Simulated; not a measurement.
## How the lattice parameter a of LiAlO2 (R-3m, No. 166, the layered α phase; 4 atoms in the primitive cell, a given for the hexagonal cell; start mp-8001) moves with the method

No measured value is used here.

```json
[
 {"level (code)": "LDA", "value (Å)": "2.772"},
 {"level (code)": "PBE", "value (Å)": "2.826"},
 {"level (code)": "PBE-D4", "value (Å)": "2.807"},
 {"level (code)": "r²SCAN", "value (Å)": "2.797"}
]
```

LDA, PBE, PBE-D4, r²SCAN: the relaxation could not lower the start's symmetry, so the cell can be a saddle point above a distorted one. The program's density-functional and Hartree–Fock values are scalar-relativistic unless marked +SOC, with PAW data made under PBE.

A start named mp-… is a Materials Project structure, which need not be a measured phase.

The program is a quantum-chemistry and plane-wave code.
